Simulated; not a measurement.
Consider the following.

```xyz
2
Lattice="0.0000 2.9562 2.9562 2.9562 0.0000 2.9562 2.9562 2.9562 0.0000" Properties=species:S:1:pos:R:3 pbc="T T T"
Sn     2.9562     2.9562     2.9562
Se     0.0000     0.0000     0.0000
```

No spin polarisation.

Method: DFT with PBE, PAW potentials and a 420 eV plane-wave cutoff, spin-orbit coupling left out. Settings: 9×9×9 k-points, 0.05 eV Fermi–Dirac smearing.

Problem. What space group does the calculation give?

Solution. Fm-3m (No. 225).

Problem. Estimate the pressure.

Solution. 4.2 GPa.

The cells carry an imposed strain or load. No phonon test of stability was made. The cell was made from SnSe in the rock salt structure (space group Fm-3m, No. 225; a model cell) by this change: isotropic strain −2.45 %.
